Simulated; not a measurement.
**PbO2: pressure series**

Take PbO$_{2}$ in the rutile structure (space group P4_2/mnm, No. 136) as the base.

```yaml
crystal:
  lattice:
    - [4.99830, 0.00000, 0.00000]
    - [0.00000, 4.99830, 0.00000]
    - [0.00000, 0.00000, 3.41149]
  atoms:
    - { symbol: Pb, position: [0.00000, 0.00000, 0.00000] }
    - { symbol: Pb, position: [0.50000, 0.50000, 0.50000] }
    - { symbol: O, position: [0.30762, 0.30762, 0.00000] }
    - { symbol: O, position: [0.80762, 0.19238, 0.50000] }
    - { symbol: O, position: [0.19238, 0.80762, 0.50000] }
    - { symbol: O, position: [0.69238, 0.69238, 0.00000] }
```

Cell and atoms are relaxed at each pressure.

Computed with PBEsol (PAW; 420 eV plane waves; no spin-orbit coupling).

Notes on the quantities. enthalpy: H = E + PV relative to the base's energy.

```json
[
 {"change": "base", "c/a ratio": "0.683", "enthalpy": "–", "density": "9.32 g/cm³"},
 {"change": "pressure −2 GPa", "c/a ratio": "0.678", "enthalpy": "-0.18 eV/atom", "density": "9.17 g/cm³"},
 {"change": "pressure −1 GPa", "c/a ratio": "0.680", "enthalpy": "-0.09 eV/atom", "density": "9.25 g/cm³"},
 {"change": "pressure 0.9 GPa", "c/a ratio": "0.685", "enthalpy": "+0.08 eV/atom", "density": "9.39 g/cm³"},
 {"change": "pressure 2.1 GPa", "c/a ratio": "0.687", "enthalpy": "+0.18 eV/atom", "density": "9.47 g/cm³"},
 {"change": "pressure 4.5 GPa", "c/a ratio": "0.692", "enthalpy": "+0.39 eV/atom", "density": "9.63 g/cm³"},
 {"change": "pressure 9 GPa", "c/a ratio": "0.699", "enthalpy": "+0.77 eV/atom", "density": "9.91 g/cm³"},
 {"change": "pressure 15 GPa", "c/a ratio": "0.709", "enthalpy": "+1.27 eV/atom", "density": "10.23 g/cm³"},
 {"change": "pressure 22.5 GPa", "c/a ratio": "0.720", "enthalpy": "+1.86 eV/atom", "density": "10.59 g/cm³"},
 {"change": "pressure 30 GPa", "c/a ratio": "0.730", "enthalpy": "+2.44 eV/atom", "density": "10.91 g/cm³"}
]
```

The mesh was chosen for an insulator and is coarse for the gapless case. Load acts through the strain it causes; cell and atoms are relaxed under it. Stability against distortions was not tested. Competing high-pressure phases were not computed. The final runs are not spin-polarised.
